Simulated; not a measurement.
# Electron-phonon data for Li under load (space group P6_3/mmc)

```xyz
2
Lattice="2.9530 0.0000 0.0000 -1.4765 2.5574 0.0000 0.0000 0.0000 4.7384" Properties=species:S:1:pos:R:3 pbc="T T T"
Li     0.0000     1.7049     1.1846
Li     1.4765     0.8525     3.5538
```

Level of theory: PBEsol, DFPT electron-phonon coupling, linearised Boltzmann equation (plane waves, PAW, scalar-relativistic). Condition of this run: hydrostatic pressure 2 GPa (the target of the relaxation). Geometry: relaxed with this functional, without spin-orbit coupling, then loaded as said.

| Property | Result |
|---|---|
| resistivity at 300 K | 11.4 (x), 11.4 (y), 10.2 (z) μΩ·cm |
| electron mean free path at 300 K (weighted by the current that each state carries) | 9.1 nm |
| resistivity times mean free path for one path shared by all states (from the Fermi surface's area) | 9.5 (x), 9.5 (y), 8.5 (z) ×10⁻¹⁶ Ω·m² |
| electron-phonon coupling λ | 0.39 |
| transport coupling λ_tr | 0.45 (x), 0.45 (y), 0.46 (z) |
| logarithmic mean phonon energy | 21 meV |
| density of states at the Fermi level | 0.47 states/(eV·spin·cell) |
| Drude plasma energy | 6.5 (x), 6.5 (y), 7.0 (z) eV |
| Tc for μ* = 0.10 (anisotropic Eliashberg) | below 1 K |
| Tc for μ* = 0.13 (anisotropic Eliashberg) | below 1 K |

A metal at this level (no band gap). Only scattering by harmonic phonons is included (no impurities, grain boundaries, electron-electron scattering or thermal expansion). Spin-orbit coupling is left out. The self-energy correction of the phonons between q points moved λ by about 2 %. Halving the electron mesh (32x32x20) moves the resistivity by up to 2 % at 300 K, the mean free path by up to 6 %, the coupling by up to 1 %. Smearing 0.20 eV; phonons on a 5x5x3 q mesh, which this run doesn't test and which matters most at low temperature. Tc comes from the anisotropic Migdal-Eliashberg equations with μ*, a chosen number, referred to 26 meV.

Li under load (space group P6_3/mmc) is not the form stable at room temperature and pressure; it is a metastable, high-pressure, high- or low-temperature or hypothetical form.
